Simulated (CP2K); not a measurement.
CP2K run on ZrS2 (P1, 3 atoms in the cell): relaxation of the atoms.

Method of the run: LDA (Pade form), GPW, DZVP-MOLOPT-SR-GTH basis, GTH-PADE potentials (GTH_POTENTIALS) run with CP2K 2026.2.

The change in words: atoms moved at random; EPS_SCF: 1e-06 → 1e-07; EXTRAPOLATION: default → USE_GUESS; MAX_FORCE: default → 1e-04; RMS_FORCE: default → 6e-05. Reference geometry:
```yaml
crystal:
  lattice:
    - [3.64413, 0.00000, 0.00000]
    - [-1.82207, 3.15591, 0.00000]
    - [0.00000, 0.00000, 5.96375]
  atoms:
    - { symbol: Zr, position: [0.00000, 0.00000, 0.00000] }
    - { symbol: S, position: [0.66667, 0.33333, 0.76209] }
    - { symbol: S, position: [0.33333, 0.66667, 0.23791] }
```

Reference input (self-consistent single point, DFT LDA (Pade form), GPW, DZVP-MOLOPT-SR-GTH basis, GTH-PADE potentials (GTH_POTENTIALS)): CUTOFF = 500 Ry; REL_CUTOFF = 50 Ry; KPOINTS/SCHEME = MONKHORST-PACK 5 5 3; XC_FUNCTIONAL = PADE; Zr/BASIS_SET = DZVP-MOLOPT-SR-GTH-q12; Zr/POTENTIAL = GTH-PADE-q12; S/BASIS_SET = DZVP-MOLOPT-SR-GTH-q6; S/POTENTIAL = GTH-PADE-q6; METHOD = GPW; EPS_DEFAULT = 1e-10; NGRIDS = 5; SCF_GUESS = ATOMIC. This run's input differs from it in these lines:

```diff
@@ -2,3 +2,3 @@
   PROJECT calc
-  RUN_TYPE ENERGY_FORCE
+  RUN_TYPE GEO_OPT
   PRINT_LEVEL MEDIUM
@@ -14,2 +14,3 @@
       EPS_DEFAULT 1E-10
+      EXTRAPOLATION USE_GUESS
     &END QS
@@ -22,3 +23,3 @@
       SCF_GUESS ATOMIC
-      EPS_SCF 1E-6
+      EPS_SCF 1E-7
       MAX_SCF 100
@@ -65,5 +66,5 @@
       SCALED
-      Zr       0.00000000     0.00000000     0.00000000
-      S        0.66666700     0.33333300     0.76209000
-      S        0.33333300     0.66666700     0.23791000
+      Zr       0.00886900     0.00491200     0.00389000
+      S        0.64573700     0.33459500     0.76127700
+      S        0.34539400     0.66049300     0.23483300
     &END COORD
@@ -85,2 +86,18 @@
 &END FORCE_EVAL
+&MOTION
+  &GEO_OPT
+    OPTIMIZER BFGS
+    MAX_ITER 60
+    MAX_FORCE 1E-4
+    RMS_FORCE 6E-5
+  &END GEO_OPT
+  &PRINT
+    &CELL ON
+    &END CELL
+    &RESTART OFF
+    &END RESTART
+    &RESTART_HISTORY OFF
+    &END RESTART_HISTORY
+  &END PRINT
+&END MOTION
```

Log, with long lists cut:

```
 SCF WAVEFUNCTION OPTIMIZATION

  Step     Update method      Time    Convergence         Total energy    Change
     1 NoMix/Diag. 0.40E+00      -     1.80375578       -68.0462569661 -6.80E+01
     2 Broy./Diag. 0.40E+00      -     0.06428535       -68.0481619579 -1.90E-03
     3 Broy./Diag. 0.40E+00      -     0.03976439       -67.9164873575  1.32E-01
     4 Broy./Diag. 0.40E+00      -     0.01472223       -67.8140269040  1.02E-01
     5 Broy./Diag. 0.40E+00      -     0.00598438       -67.8215107378 -7.48E-03
     6 Broy./Diag. 0.40E+00      -     0.00169192       -67.8137243585  7.79E-03
   [... 5 lines left out ...]
    12 Broy./Diag. 0.40E+00      -     0.00000125       -67.8234760693 -4.87E-06
    13 Broy./Diag. 0.40E+00      -     0.00000065       -67.8234771403 -1.07E-06
    14 Broy./Diag. 0.40E+00      -     0.00000011       -67.8234759086  1.23E-06
    15 Broy./Diag. 0.40E+00      -     0.00000008       -67.8234757434  1.65E-07
  *** SCF run converged in    15 steps ***

  Overlap energy of the core charge distribution:               0.00000000000456
  Self energy of the core charge distribution:               -134.78814974727553
  Core Hamiltonian energy:                                     29.70937657935421
  Hartree energy:                                              47.59301994572766
  Exchange-correlation energy:                                -10.33772252124075

  Total energy:                                               -67.82347574342982

                     Mulliken Population Analysis

 #  Atom  Element  Kind  Atomic population                           Net charge
       1     Zr       1         12.373804                             -0.373804
       2     S        2          5.827341                              0.172659
   [... lines left out ...]
  Total energy:                                               -67.82494339610892
  Total energy:                                               -67.82531228511752
 ***                    GEOMETRY OPTIMIZATION COMPLETED                      ***
  Total energy:                                               -67.82531228511752
   [... lines left out ...]
       1     Zr       1         12.356808                             -0.356808
       2     S        2          5.821562                              0.178438
       3     S        2          5.821630                              0.178370
 # Total charge                             24.000000                 -0.000000

 ENERGY| Total FORCE_EVAL ( QS ) energy [hartree]            -67.825312285117519
```

The run converged. 

Summary of the result:
- Free energy E − TS: -1845.6208 eV
- Top of the valence band (on the code's own zero): 5.03 eV
- Gap on the k-point mesh: 0.99 eV
- Pressure: -2.28 GPa
- Largest force (vector length): 0.002 eV/Å
- Relaxation steps: 8

The starting cell comes from a database of computed structures (which also holds hypothetical and non-ambient phases and stackings), without a prior relaxation at this level. Its lattice was rescaled by a random factor within 2.5 % of one. For this run, on top of that: atoms moved at random. Values carry the incompleteness of an atom-centred basis.

Cost on one core of a shared machine: roughly 4 min.
